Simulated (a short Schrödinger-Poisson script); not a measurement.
Structure: MOS inversion layer, ZrO2 on p-type Si(100), at 300 K.

```tsv
layer	material	thickness (nm)	Na (cm⁻³)
1	ZrO2	8.6	-
2	Si	1100	1.5e17
```

The device is made up for the run: typed textbook-type constants, with dimensions and the other settings drawn at random. ZrO2: permittivity 25, conduction-band edge (eV) 1.45, gap (eV) 5.7, electron mass (mₑ) 0.3. Si: permittivity 11.7, conduction-band edge (eV) 0, gap (eV) 1.124, Nv at 300 K (cm⁻³) 3.1e19.

Channel valleys (confinement mass, in-plane density-of-states mass, number): Δ2 0.916, 0.19, 2; Δ4 0.19, 0.417, 4. At the gate the conduction-band edge of layer 1 lies 1.5 eV − eVg above the Fermi level of the channel; the field vanishes at the back. Gaps are held at their typed values at every temperature. Mesh 0.03 nm at interfaces.

From a short Schrödinger-Poisson script (our own, NumPy): 1D Poisson equation in equilibrium, electrons quantum, Hartree (BenDaniel-Duke, 12 states a valley, the channel's in-plane mass for all, wave functions ending at the dielectric), parabolic valleys, classical holes, full ionisation, no traps, pinning or gate leakage.

List the lowest subbands of each valley and their electrons at Vg = 0.85 V.


```
valley  subband  energy from the Fermi level (meV)  electrons (cm⁻²)  share (%)
------  -------  ---------------------------------  ----------------  ---------
Δ2            0                              -26.6           5.48e12       69.6
Δ2            1                               60.3           3.80e11        4.8
Δ2            2                              108.8           6.06e10        0.8
Δ4            0                               57.2           1.87e12       23.8
Δ4            1                              150.0           5.44e10        0.7
Δ4            2                              214.6            4.48e9        0.1
```

All electrons: 7.87e12 cm⁻².
